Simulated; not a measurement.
**Short convergence ladders for a (001) slab of Ba2ZnN2 (cut from a parent of space group no. 139; 10 atoms in the cell)**

```
CELL_PARAMETERS angstrom
      4.20934     0.00000     0.00000
      0.00000     4.20934     0.00000
      0.00000     0.00000    24.54112
ATOMIC_POSITIONS crystal
  Ba 0.50000 0.50000 0.71476
  Ba 0.00000 0.00000 0.28524
  Zn 0.00000 0.00000 0.63266
  N  0.50000 0.50000 0.29267
  N  0.00000 0.00000 0.70733
  Ba 0.00000 0.00000 0.44944
  Ba 0.50000 0.50000 0.55056
  Zn 0.50000 0.50000 0.36734
  N  0.00000 0.00000 0.55799
  N  0.50000 0.50000 0.44201
```

Base method: LDA (PW92), default PAW files made with PBE (plane waves).

Base settings: basis.ecutwfc = 420 eV; kpoints.mp_grid.grid = 5 5 1; hamiltonian.xc = lda; hamiltonian.pseudopotentials = {kind: paw} (the program's default PAW files); scf.occupations.method = fermi_dirac; scf.occupations.width = 0.02 eV.

The count of work is k-points × plane waves × bands × iterations; it is no time. 

**The vacuum**

The mesh stays at the base's, so the ladder's end is converged at best in this setting alone.

Only quantities that move along the ladder and can be compared are tabulated.

```tsv
vacuum between outermost atoms (Å)	free energy less the last step's (meV/atom)	largest difference of a force vector from the last step's (eV/Å)	count of work / last
3.0	-117.88	0.731	0.30
4.0	-34.17	0.367	0.32
5.0	-9.54	0.189	0.38
6.0	-2.93	0.123	0.41
7.0	-0.80	0.079	0.43
8.0	-0.14	0.029	0.51
10.0	0.00	0.002	0.56
12.0	-0.01	0.000	0.62
14.0	0.02	0.000	0.67
17.0	0.02	0.000	0.76
20.0	0.02	0.000	0.84
25.0	0.02	0.001	0.97
30.0	0.00	0.000	1.0
```

Smallest vacuum between outermost atoms (Å) that holds the free energy within 5 meV/atom of the last step, with all finer ones: 6.0, at 0.41 of the last step's count of work; the step before is off by 9.5 meV/atom.

Smallest vacuum between outermost atoms (Å) that holds the forces within 0.01 eV/Å of the last step, with all finer ones: 10.0; the step before is off by 0.029 eV/Å.

**The plane-wave cutoff**

The mesh stays at the base's, so the ladder's end is converged at best in this setting alone.

Only quantities that move along the ladder and can be compared are tabulated.

```csv
basis.ecutwfc,free energy less the last step's (meV/atom),largest difference of a force vector from the last step's (eV/Å),gap on the mesh (eV),count of work / last
210 eV,2218.84,1.288,0.131,0.13
250 eV,699.24,0.385,0.195,0.18
295 eV,179.70,0.064,0.220,0.21
355 eV,27.76,0.002,0.226,0.28
420 eV,3.30,0.002,0.227,0.35
505 eV,0.35,0.001,0.228,0.47
630 eV,0.15,0.000,0.228,0.65
840 eV,0.00,0.000,0.228,1.0
```

Coarsest basis.ecutwfc that holds the gap on the mesh within 0.02 eV of the last step, with all finer ones: 295 eV, at 0.21 of the last step's count of work; the step before is off by 0.032 eV.

Coarsest basis.ecutwfc that holds the free energy within 5 meV/atom of the last step, with all finer ones: 420 eV, at 0.35 of the last step's count of work; the step before is off by 28 meV/atom.

Coarsest basis.ecutwfc that holds the forces within 0.01 eV/Å of the last step, with all finer ones: 355 eV, at 0.28 of the last step's count of work; the step before is off by 0.064 eV/Å.

On the base run: the starting cell comes from a database of computed structures (which also holds hypothetical and non-ambient phases and stackings), without a prior relaxation at this level. The slab is cut from that crystal, and its faces are unrelaxed. Its lattice was rescaled by up to half a per cent. Spin polarisation is off, though cut faces can carry moments; a gap of a slab can lie between surface states.

Left out of this page: 1 run of the series outside the window shown, repeating another row's setting, or not comparable.

Keys are those of the program.
